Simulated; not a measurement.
NiAs-type NiAs, treated with LDA (plane waves, PAW).

Input file:

Input:
```yaml
crystal:
  lattice:
    - [-1.8095, -3.134146, 0.0]
    - [-1.8095, 3.134146, 0.0]
    - [0.0, 0.0, -5.044]
  atoms:
    - { symbol: Ni, position: [0.0, 0.0, 0.5] }
    - { symbol: Ni, position: [0.0, 0.0, 0.0] }
    - { symbol: As, position: [0.333333, 0.666667, 0.25] }
    - { symbol: As, position: [0.666667, 0.333333, 0.75] }
basis:
  ecutwfc: 520
  ecutrho_ratio: 4
  xc_grid: 2
kpoints:
  mp_grid: { grid: [18, 18, 12] }
hamiltonian:
  xc: lda
  dispersion: none
  pseudopotentials: { kind: paw }
scf:
  occupations: { method: fermi_dirac, width: 0.05 }
  convergence: { dr2_threshold: 0.0000000004 }
output:
  forces: true
  stress: true
  eigenvalues: true
```

Output (set-up and result lines):

```
WARN the atoms were moved onto the symmetric positions of the space group found under crystal.symmetry.tolerance 1.0e-5 (fractional …
Crystal: 4 atoms, lattice volume = 57.211 Å³
Basis set: ecut = 520 eV, 1531 PW (Γ), exchange–correlation on 54×54×80 points (8 copies of the dense FFT grid, shifted against one another)
Bands: 40, of which v1, the nominal top of the filled ones, is band 33 counted from 1 (32 counted from 0)
Symmetry: 24 space group operations
Space group: P63/mmc (ITA 194), of the structure as read, at distance tolerance 3.9e-5 Å
k-points: 259 of 3888
Functional: x = slater, c = lda
SCF iter   1: F=—  HF=-21095.430350 eV  |F-HF|=—  |Δ(HF+E_count)|=         —  Δρ=1.10e-2  dr2=2.34e-2
SCF iter   2: F=—  HF=-21095.433690 eV  |F-HF|=—  |Δ(HF+E_count)|=   3.34e-3  Δρ=1.26e-2  dr2=4.82e-2
  ...
SCF iter   9: F=—  HF=-21095.422591 eV  |F-HF|=—  |Δ(HF+E_count)|=   4.49e-9  Δρ=1.80e-6  dr2=1.89e-9
SCF iter  10: F=-21095.422591 eV  HF=-21095.422591 eV  |F-HF|=1.31e-10  |Δ(HF+E_count)|=  2.91e-11  Δρ=6.20e-7  dr2=2.87e-10
SCF 1 converged in 10 iterations: F = -21095.422591 eV  dr2 = 2.87e-10
SCF converged after 10 iterations
Free energy (F): -21095.422591 eV
Internal energy: -21095.403255 eV  (E = F + TS)
E sigma→0 (E₀):  -21095.412923 eV
Fermi energy:    15.008126 eV
--- Forces (eV/Å), atoms counted from 1 ---
  atom   1  Ni    -0.00000000     0.00000000     0.00000000
  atom   2  Ni     0.00000000     0.00000000     0.00000000
  atom   3  As    -0.00000000    -0.00000000     0.00000000
  atom   4  As    -0.00000000     0.00000000     0.00000000
--- Stress (GPa, compression-positive) ---
       -7.781079      -0.000000       0.000000
        0.000000      -7.781079       0.000000
        0.000000       0.000000      -9.720346
  P = ⅓ Tr σ = -8.4275 GPa (-84.275 kbar)
```

The PAW data were made under PBE.

Note: cell and atoms aren't relaxed at this level (pressure -8.4 GPa).
